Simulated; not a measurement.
Starting structure for Co on the (0001) surface of wurtzite GaN (2x2 N adatom at H3; a constructed slab, bottom: 3 H on 4 bottom sites), one in a cell of 36 Å², started at the site 'over Ga at depth 1.1 Å'.

Host crystal: wurtzite GaN, with a band gap (PBE, scalar-relativistic without spin-orbit coupling).

```xyz
45
Lattice="6.4370 0.0000 0.0000 -3.2185 5.5746 0.0000 0.0000 0.0000 32.5000" Properties=species:S:1:pos:R:3 pbc="T T T"
N      1.6121     0.9275    10.8285
N      4.8248     0.9275    10.8292
N     -0.0001     3.7197    10.8292
N      3.2187     3.7163    10.7556
Ga     0.0002     1.8580    11.4554
Ga     3.2182     1.9408    11.4180
Ga    -1.6810     4.6044    11.4180
Ga     1.6810     4.6040    11.4154
N      0.0000     1.8582    13.3981
N      3.2185     1.8582    13.3981
N     -1.6092     4.6455    13.3981
N      1.6092     4.6455    13.3981
Ga     1.6092     0.9291    14.0444
Ga     4.8277     0.9291    14.0444
Ga     0.0000     3.7164    14.0444
Ga     3.2185     3.7164    14.0444
N      1.6071     0.9303    16.0008
N      4.8298     0.9392    16.0161
N     -0.0077     3.7095    16.0161
N      3.2262     3.7119    16.0180
Ga     0.0161     1.8489    16.6822
Ga     3.2025     1.8494    16.6765
Ga    -1.6096     4.6637    16.6765
Ga     1.6094     4.6454    16.6389
N      0.0318     1.8398    18.6561
N      3.1861     1.8395    18.6527
N     -1.6092     4.6829    18.6527
N      1.6085     4.6459    18.5868
Ga     1.6093     0.9290    19.4998
Ga     4.8269     0.9419    19.2295
Ga    -0.0115     3.7107    19.2295
Ga     3.2293     3.7101    19.2277
N      1.6089     0.9293    21.6560
N      4.8272     0.9053    21.1726
N      0.0204     3.7287    21.1726
N      3.1979     3.7283    21.1712
Ga    -0.1821     1.9633    22.0922
Ga     3.3997     1.9632    22.0922
Ga    -1.6096     4.4360    22.0922
Ga     1.6094     4.6454    21.4523
H      1.5963     0.9365     9.8026
H      4.8405     0.9369     9.8033
H     -0.0004     3.7014     9.8033
N     -1.6099     2.7877    23.2309
Co    -0.1821     1.9633    24.6309
```

These are PBE (plane waves to 420 eV, PAW) values and carry that method's errors.

Model: 45-atom slab, 13.4 Å thick at the start with caps and adatoms under the adsorbate (thin: gaps and levels are the slab's own), 4x4x1 mesh, Fermi-Dirac 0.01 eV, dipole correction, 23 atoms held, the rest relaxed; symmetry of the start imposed; spin-polarised, no spin-orbit, no U, no dispersion correction. Held atoms (counted from 1): 1, 2, 3, 4, 5, 6, 7, 8, 9, 10, 11, 12, 13, 14, 15, 16, 17, 18, 19, 20, 41, 42, 43.

Question: Which atoms move most when this structure relaxes, how far, and what energy is gained?

Answer: the energy falls by 1.37 eV; the adsorbate broke or entered a bond of the host. The run ends with a moment of 1.1 μB a cell, a value that depends on the mesh. At the end it is bonded to Ga + N. In PBE it is, or lies within 0.03 eV of, the lowest of the starts that converged. Moves over a fifth of the largest (Å, atoms counted from 1):

```
atom     Δx     Δy     Δz
----  -----  -----  -----
Co45  -0.62   0.36  -0.37
N44   -0.44   0.25   0.17
Ga37   0.18  -0.11   0.01
N33    0.06  -0.04  -0.15
```

Path of the relaxation:

```
step  E − E_final (eV)
----  ----------------
1                1.368
2                0.963
3                0.452
4                0.218
6                0.007
7                0.001
8                0.000
9                0.000
```
